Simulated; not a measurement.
Take SnSe$_{2}$ in the CdI2 type structure (space group P-3m1, No. 164; a = 3.794 Å, c = 5.744 Å; layered, stacked along the Cartesian z axis) as the base.

One thing is altered: the layers are restacked (two layers a cell, second turned by 180° and shifted by [0, 0], start P6_3/mmc; shifts [u, v] are in units of the layer's in-plane vectors (at 120° in hexagonal layers), while a₁, a₂ are such vectors taken at 60°) and relaxed.

Levels (PAW): PBEsol-D3(BJ) (420 eV, scalar-relativistic without spin-orbit coupling); PBEsol+SOC (420 eV, noncollinear with spin-orbit coupling).

The geometry is relaxed with PBEsol-D3(BJ).

PBEsol-D3(BJ) band gap: 0.28 eV
PBEsol-D3(BJ) smallest direct gap: 0.67 eV
PBEsol-D3(BJ) gap character: indirect, Γ–M (25 % along) → M

Q: How does going to PBEsol+SOC change the band gap, smallest direct gap and gap character of the restacked crystal, and what is the electron mass at that level?

A: The band gap shrinks by 0.04 eV, from 0.28 eV to 0.24 eV; the electron mass (principal values) amounts to 0.20, 0.51, 0.63 mₑ (at M); the smallest direct gap drops by 0.05 eV, from 0.67 eV to 0.62 eV; the gap character (in this cell's own zone, which can be folded) goes from indirect, Γ–M (25 % along) → M to indirect, Γ → M.

Single points use the geometry relaxed with PBEsol-D3(BJ). Differences between runs with and without spin-orbit coupling are approximate. Effective masses come from finite differences of ±0.01 Å⁻¹. No phonon test of stability was made. The runs without spin-orbit coupling are not spin-polarised. The PBEsol+SOC single point includes no dispersion term. The zero or small gap of SnSe2 may open or grow at a better level of theory. Labels are those of the standard path for the cell's own space group.
